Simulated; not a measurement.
Input and output of a dielectric-response calculation for Li3N (P6/mmm, 4 atoms in the cell).

Level of theory: PBE (plane waves, PAW).

```
Li3N
1.0
    1.81587    -3.14519     0.00000
    1.81587     3.14519     0.00000
    0.00000     0.00000     3.85065
Li N
3 1
Cartesian
  1.81587   1.04840   0.00000
  1.81587  -1.04840   0.00000
  0.00000   0.00000   1.92532
  0.00000   0.00000   0.00000
```

Reference input (self-consistent single point, DFT, PBE, plane waves, default PAW files): basis.ecutwfc = 30.9 Ry; kpoints.mp_grid.grid = 8 8 7; hamiltonian.xc = pbe; hamiltonian.pseudopotentials = {kind: paw} (the program's default PAW files); scf.occupations.method = fermi_dirac; scf.occupations.width = 0.0007 Ry. This run's input differs from it in these lines:

Input:
```diff
@@ -14,3 +14,3 @@
 kpoints:
-  mp_grid: { grid: [8, 8, 7] }
+  mp_grid: { grid: [19, 19, 16] }
 hamiltonian:
@@ -19,7 +19,4 @@
 scf:
-  occupations: { method: fermi_dirac, width: 0.0007 Ry }
-output:
-  forces: true
-  eigenvalues: true
-  stress: true
+  occupations: { method: fixed }
+dielectric: {}
```

Output, abridged:

```
SCF iter   1: F=—  HF=-999.587352 eV  |F-HF|=—  |Δ(HF+E_count)|=         —  Δρ=7.16e-4  dr2=1.36e-4  ethr=1.77e-3  ⟨swp⟩=3.2  Hψ=79253  notcnv=0  defer=2579
all-band conjugate gradients solve this SCF's bands
preconditioner: auto → none
SCF iter   2: F=—  HF=-999.586718 eV  |F-HF|=—  |Δ(HF+E_count)|=   6.34e-4  Δρ=3.09e-4  dr2=1.66e-5  ethr=9.72e-7  ⟨swp⟩=2.0  Hψ=38050  notcnv=0  defer=3010
SCF iter   3: F=—  HF=-999.586783 eV  |F-HF|=—  |Δ(HF+E_count)|=   6.47e-5  Δρ=1.16e-4  dr2=3.72e-6  ethr=1.18e-7  ⟨swp⟩=2.0  Hψ=22950  notcnv=0  defer=2490
SCF iter   4: F=—  HF=-999.586792 eV  |F-HF|=—  |Δ(HF+E_count)|=   9.12e-6  Δρ=8.05e-5  dr2=3.50e-6  ethr=2.66e-8  ⟨swp⟩=2.0  Hψ=22950  notcnv=0
SCF iter   5: F=—  HF=-999.586792 eV  |F-HF|=—  |Δ(HF+E_count)|=   1.07e-7  Δρ=1.64e-5  dr2=1.31e-7  ethr=2.50e-8  ⟨swp⟩=2.0  Hψ=20663  notcnv=0
SCF iter   6: F=—  HF=-999.586792 eV  |F-HF|=—  |Δ(HF+E_count)|=   3.49e-7  Δρ=2.77e-6  dr2=2.86e-9  ethr=9.36e-10  ⟨swp⟩=2.1  Hψ=21583  notcnv=0
SCF iter   7: F=-999.586792 eV  HF=-999.586792 eV  |F-HF|=1.05e-10  |Δ(HF+E_count)|=   3.16e-9  Δρ=4.14e-7  dr2=3.96e-11  ethr=1.00e-12  ⟨swp⟩=1.8  Hψ=46667  notcnv=0
SCF 1 converged in 7 iterations: F = -999.586792 eV  dr2 = 3.96e-11
DFPT response loops at Γ: preconditioner auto → none (the input reference at scf.mixing.eps_inf says where Resta's filter doesn't serve); β = 0.50 …
WARN: field response: ε∞, Z* and everything formed from them stand on the 19×19×16 k-mesh, whose period is 23.94 times the interband length at k = (0.0000, …
Free energy (F): -999.586792 eV
Internal energy: -999.586792 eV  (E = F + TS)
E sigma→0 (E₀):  -999.586792 eV
Fermi energy:    2.430628 eV
   [... lines left out ...]
         0.00000    0.86620   -0.00000
        -0.00000   -0.00000    1.06859
    site 3:
        -2.73043   -0.00000    0.00000
        -0.00000   -2.73043    0.00000
         0.00000    0.00000   -1.85633
  Z* charge neutrality: 3.660e-6 e pre-enforcement
  k-mesh period / interband length: 69.0 Å / 2.88 Å = 23.94 at k = (0.0000, 0.0000, 0.0000), direct gap 1.293 eV — 14 or more, which is no proof of convergence
```

The run converged in 7 iterations. 

Summary of the result:
Free energy E − TS (on the zero of these files): -999.5868 eV
Top of the valence band (on the code's own zero): 2.43 eV
Gap on the k-point mesh: 1.08 eV
ε∞ at this k-point mesh, which may be far from converged in small-gap cells (xx, yy, zz): 6.01, 6.01, 5.60
Born charges at this mesh (mean of the diagonal, e): Li 0.75, Li 0.75, Li 0.93, N -2.44

The starting cell has typed, rounded lattice constants, without a prior relaxation at this level. Its lattice was rescaled by up to half a per cent.

Cost on one core of a shared machine: roughly 2 min.
